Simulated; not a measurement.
tetragonal HfO2 (1 1 0) on alpha cristobalite (0 0 1), 1 Si on Hf sites at each interface, 2 anions of the cut taken off so that formal charges cancel (film strained to the substrate, faces as cut)

A periodic stack without vacuum, tetragonal HfO2 (1 1 0) on alpha cristobalite (0 0 1), 1 Si on Hf sites at each interface, 2 anions of the cut taken off so that formal charges cancel (film strained to the substrate, faces as cut): substrate slab Si8O14, film Si2Hf6O18, surface cells [[0, 1], [-1, 0]] and [[0, -1], [1, 0]], film strained by -3.4 and -0.3 %, faces Si/Si and O/O as cut (like faces can put a slab off its formula).

The start was prepared with a machine-learned potential, and the result is one local minimum, with the in-plane cell held and forces under 0.04 eV/Å; the film can end far from its bulk form.

Method: PBE (plane waves to 420 eV, PAW). No spin–orbit coupling; the runs are not spin-polarised; PBE gaps are too small against experiment. Its k-point mesh 5×5×1, Fermi–Dirac width 0.05 eV.

interface area: 25.8 Å²
period: 25.34 Å
gaps between the outermost planes at the two interfaces: 0.54 and 0.67 Å
O–Si contacts across the interfaces within 1.22 times the sum of covalent radii: 4, mean 1.65 Å
Hf–Si contacts across the interfaces within 1.22 times the sum of covalent radii: 2, mean 3.03 Å

```
CELL_PARAMETERS angstrom
      5.08168    -0.00089     0.15344
      0.00018     5.08317     0.07759
      3.32886    -2.13815    25.41749
ATOMIC_POSITIONS crystal
  Si 0.21525 0.34737 0.15948
  Si 0.91525 0.84785 0.01795
  Si 0.77782 0.36159 0.08738
  Si 0.18613 0.87197 0.23204
  O  0.11848 0.60072 0.19976
  O  0.48071 0.42168 0.11935
  O  0.88812 0.63396 0.06241
  O  0.97681 0.26700 0.12616
  O  0.28100 0.09707 0.19121
  O  0.76071 0.12304 0.04170
  Si 0.96837 0.42416 0.44855
  Si 0.62561 0.92260 0.30454
  Si 0.52179 0.44975 0.37697
  Si 0.02103 0.93836 0.51648
  O  0.91286 0.65393 0.49658
  O  0.21818 0.51372 0.40570
  O  0.64401 0.70472 0.34705
  O  0.70643 0.38334 0.42029
  O  0.92116 0.97235 0.27217
  O  0.03387 0.14234 0.47010
  O  0.42846 0.81477 0.26397
  O  0.51304 0.20112 0.33401
  Si 0.61768 0.42213 0.63578
  Hf 0.20087 0.09872 0.60766
  O  0.85851 0.06613 0.57370
  O  0.30917 0.91074 0.53780
  O  0.43930 0.42268 0.58915
  Hf 0.09127 0.58414 0.71413
  Hf 0.58017 0.00205 0.72966
  O  0.48290 0.66619 0.67981
  O  0.48498 0.15626 0.66287
  O  0.98394 0.93899 0.68580
  O  0.93120 0.42639 0.64723
  Hf 0.43423 0.50888 0.81920
  Hf 0.93509 0.97893 0.83209
  O  0.76931 0.70094 0.76941
  O  0.73094 0.21606 0.79138
  O  0.26059 0.81320 0.77756
  O  0.28798 0.32001 0.75646
  Si 0.93544 0.50760 0.92563
  Hf 0.38905 0.06261 0.92660
  O  0.08979 0.67906 0.87662
  O  0.24577 0.18585 0.85888
  O  0.59809 0.79540 0.86868
  O  0.73578 0.27522 0.90497
  O  0.76297 0.73169 0.96768
  O  0.22082 0.89878 0.99138
  O  0.15386 0.37422 0.95491
```
